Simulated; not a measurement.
Sn on the 1x1 (110) surface of bcc Ta, one in a 2x2 cell, energies for each (31.2 Å²). Energies are against an atom of beta tin, without zero-point or thermal terms; each row is named by its start, and symmetry kept Sn from sliding sideways off it. The threefold hollow isn't compared.

Computed with PBE (plane waves to 420 eV, PAW).

Question: Which of these three sites binds most strongly?
A. bridge Ta-Ta (span 3.3 Å)
B. bridge Ta-Ta (span 2.9 Å)
C. top Ta

Answer: A, bridge Ta-Ta (span 3.3 Å). Adsorption energies: bridge Ta-Ta (span 3.3 Å) -0.81 eV; bridge Ta-Ta (span 2.9 Å) -0.53 eV; top Ta -0.35 eV.
